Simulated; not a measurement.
wurtzite ZnS, (10-10) cell, strained to AlP (ZnS held in this type, which need not be the stable form; held in plane at the lattice of AlP): strain +1.11 and +1.21 % in plane, -0.88 % along the normal after relaxing.

```
CELL_PARAMETERS angstrom
      3.88801     0.00000     0.00000
      0.00000     6.38198     0.00000
      0.00000     0.00000     6.60113
ATOMIC_POSITIONS crystal
  Zn 0.00000 0.00156 0.99991
  S  0.00000 0.37444 0.00257
  Zn 0.50000 0.50156 0.16676
  S  0.50000 0.87444 0.16409
  Zn 0.50000 0.00156 0.49991
  S  0.50000 0.37444 0.50257
  Zn 0.00000 0.50156 0.66676
  S  0.00000 0.87444 0.66409
```

Methods: PBE (plane waves to 420 eV, PAW); r2SCAN (plane waves to 500 eV, PAW); PBE with spin-orbit coupling (plane waves to 420 eV, PAW); HSE06 (plane waves to 420 eV, PAW); HSE06 with spin-orbit coupling (plane waves to 420 eV, PAW). Geometries and values that name no level are of the first. Values not marked SOC have no spin–orbit coupling; PBE gaps are too small against experiment. Its k-point mesh 8×5×5, Fermi–Dirac width 0.01 eV. HSE06 ran on meshes of its own (5×3×3, 4×3×3); its edges and gaps are taken over the mesh and over extra points off it, mostly where PBE has its edges.

All levels ran on one geometry.

```json
[
 {"level": "PBE", "mesh": "8×5×5", "gap (eV)": "1.94", "valence edge over the mean potential (eV)": "2.12", "conduction edge (eV)": "4.07"},
 {"level": "r2SCAN", "mesh": "8×5×5", "gap (eV)": "2.50", "valence edge over the mean potential (eV)": "1.85", "conduction edge (eV)": "4.34"},
 {"level": "HSE06", "mesh": "5×3×3", "gap (eV)": "___", "valence edge over the mean potential (eV)": "___", "conduction edge (eV)": "___"},
 {"level": "PBE+SOC", "mesh": "8×5×5", "gap (eV)": "1.94", "valence edge over the mean potential (eV)": "2.13", "conduction edge (eV)": "4.07"},
 {"level": "HSE06+SOC", "mesh": "4×3×3", "gap (eV)": "___", "valence edge over the mean potential (eV)": "___", "conduction edge (eV)": "___"}
]
```

**Question.** Fill in the missing entries.

**Answer.** 
- HSE06, gap (eV): 3.15
- HSE06, valence edge over the mean potential (eV): 1.40
- HSE06, conduction edge (eV): 4.55
- HSE06+SOC, gap (eV): 3.14
- HSE06+SOC, valence edge over the mean potential (eV): 1.42
- HSE06+SOC, conduction edge (eV): 4.55
